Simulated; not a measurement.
## NbAs: Nb → Al

The reference is NbAs (space group I4_1md, No. 109; a = 3.439 Å, c = 11.593 Å).

Modification: full substitution Nb → Al, then cell and atoms are relaxed.

Level of theory: PBEsol, no SOC. k-mesh 18×18×18 (Γ-centred); smearing 0.05 eV (Fermi–Dirac), for the changed cell.

The volume per atom grows by 1.005 Å³, from 17.14 Å³ to 18.15 Å³ and the c/a ratio drops by 0.162 (3.371 → 3.209). The space group is still I4_1md (No. 109) and the shortest interatomic distance grows by 0.033 Å, from 2.603 Å to 2.636 Å. The band gap is still zero.

Final structure:

```xyz
4
Lattice="-1.7817 1.7817 5.7165 1.7817 -1.7817 5.7165 1.7817 1.7817 -5.7165" Properties=species:S:1:pos:R:3 pbc="T T T"
Al     0.0000     0.0000     8.5526
Al     1.7817     0.0000     5.6943
As     0.0000     0.0000     1.9201
As     0.0000     1.7817     4.7783
```

Whether these cells are dynamically stable was not tested. As relaxed here, AlAs is a hypothetical phase, not in the database extracts checked. The final runs are not spin-polarised. The zero gap of NbAs is a property of the material, which is a Weyl semimetal; its Weyl points need spin-orbit coupling, left out here.
